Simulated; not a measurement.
(Sn)15/(InSb)3 zinc blende (110) superlattice on Sn (the substrate's cell is 0.1 % off cubic on its mesh, so the two in-plane strains differ)

A (110) superlattice of 15 layers of Sn and 3 of InSb (both in the zinc blende type), in-plane lattice that of Sn; the cell holds Sn30In3Sb3; the substrate's cell, relaxed on its own mesh, departs from cubic by 0.1 %.

Methods: PBE (plane waves to 420 eV, PAW); HSE06 (plane waves to 420 eV, PAW). Geometries and values that name no level are of the first. Scalar-relativistic, without spin–orbit coupling; with elements this heavy it can move edges by tenths of an eV. Its k-point mesh 7×5×1, Fermi–Dirac width 0.01 eV. HSE06 ran on meshes of its own (4×3×1); its edges and gaps are taken over the mesh and over extra points off it, mostly where PBE has its edges.

The period is 42.40 Å. The in-plane lattice vector comes out as 4.710 Å. The strain of bulk InSb held on this lattice, in plane and along the normal comes out as +0.38 and +0.24 %, then -0.18 % and the PBE gap of the superlattice over the mesh and listed points off it is closed, bands overlapping by 0.2 eV. The HSE06 gap of the superlattice over the mesh and listed points off it is under 0.05 eV.

```
CELL_PARAMETERS angstrom
      4.71039     0.00000     0.00000
      0.00000     6.65201     0.00000
      0.00000     0.00000    42.39562
ATOMIC_POSITIONS crystal
  Sn 0.00000 0.00333 0.00091
  Sn 0.50000 0.25290 0.99946
  Sn 0.50000 0.49234 0.05581
  Sn 0.00000 0.74275 0.05558
  Sn 0.00000 0.99515 0.11099
  Sn 0.50000 0.24565 0.11158
  Sn 0.50000 0.49558 0.16703
  Sn 0.00000 0.74612 0.16672
  Sn 0.00000 0.99579 0.22236
  Sn 0.50000 0.24621 0.22258
  Sn 0.50000 0.49617 0.27811
  Sn 0.00000 0.74650 0.27801
  Sn 0.00000 0.99633 0.33361
  Sn 0.50000 0.24655 0.33367
  Sn 0.50000 0.49642 0.38922
  Sn 0.00000 0.74665 0.38922
  Sn 0.00000 0.99633 0.44483
  Sn 0.50000 0.24655 0.44477
  Sn 0.50000 0.49617 0.50034
  Sn 0.00000 0.74650 0.50043
  Sn 0.00000 0.99579 0.55608
  Sn 0.50000 0.24621 0.55586
  Sn 0.50000 0.49558 0.61141
  Sn 0.00000 0.74612 0.61172
  Sn 0.00000 0.99515 0.66745
  Sn 0.50000 0.24565 0.66687
  Sn 0.50000 0.49234 0.72263
  Sn 0.00000 0.74275 0.72287
  Sn 0.00000 0.00333 0.77754
  Sn 0.50000 0.25290 0.77898
  In 0.50000 0.51280 0.83270
  Sb 0.00000 0.76459 0.83441
  In 0.00000 0.02555 0.88922
  Sb 0.50000 0.27383 0.88922
  In 0.50000 0.51280 0.94574
  Sb 0.00000 0.76459 0.94403
```
